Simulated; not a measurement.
Seebeck coefficient (μV/K, mean over directions) of n-type BN (P6_3mc) against carrier density, PBE, rigid bands run with an electronic-structure code. Computed gap 5.19 eV; densities at which minority carriers matter at this gap, or further valleys turn the trend, are left out. Conductivity mass 0.42 mₑ (harmonic mean over directions), N_c = 1.4e19 cm⁻³ at 300 K.

```tsv
electron density	300 K	500 K
1e16 cm⁻³	-841	-907
1e17 cm⁻³	-642	-709
1e18 cm⁻³	(withheld)	-511
3e18 cm⁻³	-351	-416
1e19 cm⁻³	(withheld)	-314
3e19 cm⁻³	-166	-225
1e20 cm⁻³	-90	-136
3e20 cm⁻³	-46	-74
1e21 cm⁻³	-21	-35
```

Question: Complete the blanks.

Answer: 
- 1e18 cm⁻³, 300 K: -445
- 1e19 cm⁻³, 300 K: -251

Rigid bands with a gap fixed in temperature, one relaxation time for all states, no polarons or phonon drag, and whether or not such doping can be reached. Spin-orbit coupling is left out. Geometry: cell and atoms relaxed with PBEsol.
